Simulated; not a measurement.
**Effect of x(Ge) = 0.667, 9 atoms, C2/m on CdI2**

Base system: CdI2 in the CdI2 type structure (space group P-3m1, No. 164; a = 4.242 Å, c = 6.825 Å; layered, stacked along the Cartesian z axis).

The other end (x = 1) is GeI2 in the CdI2 type structure (space group P-3m1, No. 164; a model cell): 35.09 Å³/atom, gap 1.91 eV.

One thing is altered: a fraction x = 0.667 of the Cd sites is given to Ge, ordered in a cell of 9 atoms (starting symmetry C2/m) and fully relaxed.

Method: PBE-D3(BJ), PAW, 420 eV (spin-orbit coupling left out). Γ-centred 8×8×4 mesh, Fermi–Dirac width 0.05 eV, for the changed cell.

The volume per atom drops by 0.22 Å³, from 35.45 Å³ to 35.23 Å³ and the density decreases by 0.38 g/cm³ (5.72 g/cm³ → 5.34 g/cm³). The band gap falls by 0.40 eV (2.30 eV → 1.90 eV) and the gap character (in this cell's own zone, which can be folded) amounts to indirect, Y₂ → Γ. The mixing energy comes out as +3 meV/atom and the deviation of the volume from the linear (Vegard-type) interpolation comes out as +0.1 %. The bowing parameter b of this ordering, from Eg = [1−x] Eg[0] + x Eg[1] − b x [1−x], is 0.7 eV and the mean first-shell distances amounts to Cd–I 3.001 Å (end compound 2.999 Å), Ge–I 3.000 Å (end compound 2.999 Å).

Each cell is one ordered arrangement of few atoms, which overstates ordering effects compared with a random alloy. Spin-orbit coupling, missing from the scalar runs, can matter with I. Whether these cells are dynamically stable was not tested. k-point labels follow each cell's own Brillouin zone.
